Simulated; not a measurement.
# OH on the (110) surface of silicon (H on every dangling bond; a constructed slab, bottom: 2 Si), one in a cell of 42 Å², started at the site 'top H'

The numbers are results of PBE (plane waves to 420 eV, PAW), not measurements.

Model: 34-atom slab, 12.1 Å thick at the start with caps and adatoms under the adsorbate (thin: gaps and levels are the slab's own), 3x4x1 mesh, Fermi-Dirac 0.01 eV, dipole correction, 16 atoms held, the rest relaxed; no symmetry held; spin-polarised, ending with about 1.0 μB a cell; orders that need a larger cell were not tried, no spin-orbit, no U, no dispersion correction. At the end no host atom but the H that it took lies within bonding distance of the adsorbate. In PBE this state lies 0.13 eV over the lowest of the starts that converged ('hollow H-H-H #2', where the adsorbate broke or entered a bond of the host).

| Quantity | Value |
|---|---|
| energy of the end state, in which the adsorbate took H from the surface and left as H2O, against H2O(g) − ½ H2(g) | 1.02 eV |
| change of the step from the bottom to the top vacuum level, against the clean slab | 0.29 eV |
| energy released by relaxation | 2.08 eV |
| magnetic moment of the cell | 1.00 μB |
| largest move of a host atom | 1.16 Å |
| caution | the energy is that of taking one H from the surface, not of OH bound to it; the water molecule formed is still near the slab |
| note | in the relaxation the adsorbate left its starting site by 0.9 Å |
| cost | around 40 core-minutes (rough) |

A negative adsorption energy means that the adsorbate is more stable on the surface than in its reference.
